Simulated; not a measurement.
PBE against r2SCAN: LiBr, Br interstitial (started 2.14 Å from the nearest host atom)

Base system: a 16-atom supercell of LiBr in the rock salt structure (space group Fm-3m, No. 225; a = 5.511 Å) at its relaxed geometry.

(Cell as relaxed with PBE.)

Levels (PAW): PBE (420 eV, scalar-relativistic without spin-orbit coupling); r2SCAN (500 eV, no spin-orbit coupling).

Each level relaxes its own structure.

Perturbation: one Br atom is added in an open site, starting 2.15 Å from the nearest host atom, atoms relaxed at fixed cell, starting from a slightly rattled geometry.

| quantity | PBE | r2SCAN |
|---|---|---|
| pressure | 6.5 GPa | ___ |
| largest displacement of a host atom from its site in the perfect cell | 1.36 Å | ___ |
| final site of the added atom | 4 Li at 2.50–3.00 Å and 2 Br at 2.73–2.74 Å | ___ |

### Question
What does r2SCAN give?

### Answer

- pressure, r2SCAN: 6.7 GPa
- largest displacement of a host atom from its site in the perfect cell, r2SCAN: 1.22 Å
- final site of the added atom, r2SCAN: 4 Li at 2.35–3.20 Å and 2 Br at 2.63–2.66 Å

PBE's pressure lies 0.2 GPa below r2SCAN's; PBE's largest displacement of a host atom from its site in the perfect cell lies 0.14 Å above r2SCAN's; they disagree on the final site of the added atom. Neither level is exact; r2SCAN is the comparison here, not a measurement.

The magnetic state is the one reached from the starting moments; the real material's order can differ, and small cells can't hold many antiferromagnetic ones. The cell is small, so the values are those of an ordered compound at a high defect concentration; dilute-limit values will differ. The mesh was chosen for an insulator and is coarse for the gapless case. Starting moments died away, wholly or in part, for Br interstitial (started 2.15 Å from the nearest host atom); another magnetic solution may exist.
